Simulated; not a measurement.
The parent structure is TiB2 (space group P6/mmm, No. 191).

```xyz
3
Lattice="3.0174 0.0000 0.0000 -1.5087 2.6131 0.0000 0.0000 0.0000 3.1851" Properties=species:S:1:pos:R:3 pbc="T T T"
Ti     0.0000     0.0000     0.0000
B      1.5087     0.8710     1.5925
B      0.0000     1.7421     1.5925
```

Cartesian axes are those of the cell as printed.

The values are results of Kohn–Sham DFT with the PBEsol functional, run with PAW and 420 eV plane waves, spin-orbit coupling left out, not measurements.

For the base:

| Quantity | Value |
|---|---|
| Pressure | 0.0 GPa |

Perturbation: uniaxial strain ε_zz = +3.00 %, all other strain components held at zero, atoms relaxed at fixed cell.

Q: Estimate the effect on the pressure.

A: The pressure (mean of the normal stresses, compression positive) goes from zero to -6.4 GPa.

Q: What happens to the energy relative to the base?

A: The energy increases by 11 meV/atom.

A case with no gap was solved on a k-mesh chosen for an insulator, which is coarse for it. Without a gap, meshes like the base's 13×13×10 leave anisotropic stresses uncertain by several tenths of a GPa, and small strain energies with them. No phonon test of stability was made. All final runs are without spin polarisation.
